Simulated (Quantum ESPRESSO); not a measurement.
Worked example: self-consistent single point of KCl (I4mm, 2 atoms in the cell) in Quantum ESPRESSO.

Computed with PBE, PSlibrary PAW (PBE) pseudopotentials (plane waves; Quantum ESPRESSO).

```
CELL_PARAMETERS angstrom
      2.21718    -2.21718     3.13557
      2.21718     2.21718     3.13557
     -2.21718    -2.21718     3.13557
ATOMIC_POSITIONS crystal
  K  0.01595 0.99203 0.99203
  Cl 0.00000 0.50000 0.50000
```

Reference input (self-consistent single point, DFT, PBE, plane waves, PSlibrary PAW (PBE) pseudopotentials): ecutwfc = 50 Ry; ecutrho = 350 Ry; occupations = smearing; smearing = fd; degauss = 0.00147 Ry; potentials = {K: K.pbe-spn-kjpaw_psl.1.0.0.UPF, Cl: Cl.pbe-nl-kjpaw_psl.1.0.0.UPF}; K_POINTS = automatic 3 3 3 0 0 0; conv_thr = 1e-08 Ry; mixing_beta = 0.4. This run's input differs from it in these lines:

```diff
@@ -15,3 +15,3 @@
     ecutwfc = 50
-    ecutrho = 350
+    ecutrho = 100
     occupations = 'smearing'
```

The program printed (abridged):

```
     Self-consistent Calculation

     iteration #  1     ecut=    50.00 Ry     beta= 0.40

     Threshold (ethr) on eigenvalues was too large:
     Diagonalizing with lowered threshold

     total energy              =    -192.61693653 Ry
     estimated scf accuracy    <       0.07155420 Ry

     iteration #  2     ecut=    50.00 Ry     beta= 0.40

     total energy              =    -192.62822938 Ry
     estimated scf accuracy    <       0.00510385 Ry

     iteration #  3     ecut=    50.00 Ry     beta= 0.40

     total energy              =    -192.62927944 Ry
     estimated scf accuracy    <       0.00127830 Ry

   [... 3 blocks of this kind left out ...]

     iteration #  7     ecut=    50.00 Ry     beta= 0.40

     total energy              =    -192.62944083 Ry
     estimated scf accuracy    <       0.00000002 Ry

     iteration #  8     ecut=    50.00 Ry     beta= 0.40
     End of self-consistent calculation

     the Fermi energy is     2.2887 ev

!    total energy              =    -192.62944083 Ry
     estimated scf accuracy    <          2.9E-09 Ry
     smearing contrib. (-TS)   =       0.00000000 Ry
     internal energy E=F+TS    =    -192.62944083 Ry

     convergence has been achieved in   8 iterations

     Forces acting on atoms (cartesian axes, Ry/au):

     atom    1 type  1   force =    -0.00175622    0.00175622    0.00000000
     atom    2 type  2   force =     0.00175622   -0.00175622    0.00000000

     Total force =     0.003512     Total SCF correction =     0.000022

          total   stress  (Ry/bohr**3)                   (kbar)     P=        7.00
   0.00004839  -0.00000245   0.00000000            7.12       -0.36        0.00
  -0.00000245   0.00004839  -0.00000000           -0.36        7.12       -0.00
   0.00000000  -0.00000000   0.00004595            0.00       -0.00        6.76

   JOB DONE.
```

The run converged in 8 iterations. Against the reference run the free energy rises by 10.6 meV/atom, the pressure goes from 0.87 to 0.70 GPa, the largest force goes from 0.070 to 0.064 eV/Å and the gap on the mesh moves little (5.224 to 5.227 eV).

The starting cell has typed, rounded lattice constants, without a prior relaxation at this level. Its lattice was rescaled by up to half a per cent. One atom was moved a little off its site on purpose.
